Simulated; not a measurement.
The reference is YN in the rock salt structure (space group Fm-3m, No. 225).

```
YN
1.0
    0.00000     2.45302     2.45302
    2.45302     0.00000     2.45302
    2.45302     2.45302     0.00000
N Y
1 1
Direct
  0.00000   0.00000   0.00000
  0.50000   0.50000   0.50000
```

Cartesian axes are those of the cell as printed.

Method: PBE, PAW, 420 eV (no spin-orbit coupling), earlier PAW set.

Perturbation: the cell is scaled by 0.9813 in all directions, atoms relaxed at fixed cell.

Question: Predict the stress tensor and what it implies for the stiffness.

Answer: Stress of the strained cell less that of the base (GPa, compression positive):
```
  10.16    0.00    0.00
   0.00   10.16    0.00
   0.00    0.00   10.16
```

Then B = −ΔP/(ΔV/V₀) with ΔV/V₀ = -0.0551 gives secant stiffness values (nonlinear terms included at this strain): B ≈ 184 GPa.

As a check, the harmonic strain energy −½ V₀ Δσ:ε is 26 meV/atom; the computed energy rise is 25 meV/atom.

No phonon test of stability was made.
